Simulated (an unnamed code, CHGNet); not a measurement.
## Hg (R-3m, No. 166, 1 atom in the primitive cell): c axis length of the hexagonal cell (3 atoms) by level of theory

No measured value is used here.

```json
[
 {"level (code)": "CHGNet-r²SCAN", "value (Å)": "5.668"},
 {"level (code)": "LDA (unnamed code)", "value (Å)": "6.374"},
 {"level (code)": "PBE (unnamed code)", "value (Å)": "…"},
 {"level (code)": "PBEsol (unnamed code)", "value (Å)": "6.507"},
 {"level (code)": "PBEsol+SOC (unnamed code)", "value (Å)": "6.397"},
 {"level (code)": "PBE-D3(BJ) (unnamed code)", "value (Å)": "…"},
 {"level (code)": "PBE-D4 (unnamed code)", "value (Å)": "…"},
 {"level (code)": "PBEsol-D3(BJ) (unnamed code)", "value (Å)": "6.842"},
 {"level (code)": "rVV10 (unnamed code)", "value (Å)": "…"},
 {"level (code)": "r²SCAN (unnamed code)", "value (Å)": "6.000"},
 {"level (code)": "HSE06 (unnamed code)", "value (Å)": "6.783"},
 {"level (code)": "PBE0 (unnamed code)", "value (Å)": "6.823"}
]
```

Q: Fill in the missing entries.

A: 
- PBE (unnamed code), value (Å): 5.863
- PBE-D3(BJ) (unnamed code), value (Å): 6.629
- PBE-D4 (unnamed code), value (Å): 6.612
- rVV10 (unnamed code), value (Å): 5.819

Density-functional levels without +SOC have no spin–orbit coupling. CHGNet-r²SCAN, LDA, PBE, PBEsol, PBEsol+SOC, PBE-D3(BJ), PBE-D4, PBEsol-D3(BJ), rVV10, r²SCAN, HSE06, PBE0: the relaxation could not lower the start's symmetry, so the cell can be a saddle point above a distorted one. Cutoffs and k meshes differ between the levels. The unnamed code's density-functional and Hartree–Fock values are scalar-relativistic unless marked +SOC, with PAW data made under PBE.

Machine-learned potentials (CHGNet-r²SCAN) are trained on DFT data: a solid inside that data is no test of them.
